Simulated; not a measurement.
AlN (zinc blende; a metastable form), crystal, 64 atoms, at several temperatures near zero pressure, 1.1 to 1.4 ps sampled at each; residual pressures blur the volumes. Computed with r2SCAN (plane waves, PAW). The rows are independent simulations of a few picoseconds. k-points: Γ only; no spin polarisation or spin-orbit coupling. On one frame of each DFT run, denser k-meshes moved the pressure by 0.12 to 0.20 GPa and the forces by up to 0.02 eV/Å rms. Nuclei are classical. Block errors of the runs reach ±4 K and ±0.07 GPa; they miss slow fluctuations and the cell's size. Left out after checks: 2100 K (too short); 2580 K (too short). Runs that failed, or whose walks weren't shown free of jumps between electronic states, aren't listed. In preparation the cell's shape was held.

| T (K) | P (GPa) | V (Å³/atom) | first peak of g(Al-N) (Å) | its height | mean gap at the supercell's Γ (eV) |
|---|---|---|---|---|---|
| 298 | 0.02 | 10.49 | 1.90 | 15.1 | 3.69 |
| 1209 | -0.08 | 10.67 | 1.89 | ? | ? |
| 2298 | -1.35 | 10.99 | 1.89 | 6.2 | 2.67 |

Question: Fit gap, 1/h² linearly in T on the other rows and predict the withheld entries (an interpolation); show the fit.

Answer: 
- Gap (eV): the line through the two other rows gives gap = 3.842 − 0.000510 × T, so 3.23 at T = 1209. The run gave 3.18, 0.05 below the line (4 % of the span of this column). These gaps belong to each run's own volume and to the cell's Γ point alone.
- Height h of the first peak: the line through the two other rows gives 1/h² = 0.001163 + 1.08e-5 × T, so 8.4 at T = 1209. The run gave 8.3, 0.1 below the line (1 % of the span of this column). The peak's width squared grows about as T for classical harmonic bonds, and its height falls as one over the width; the bins of 0.04 Å flatten the sharpest peaks a little.
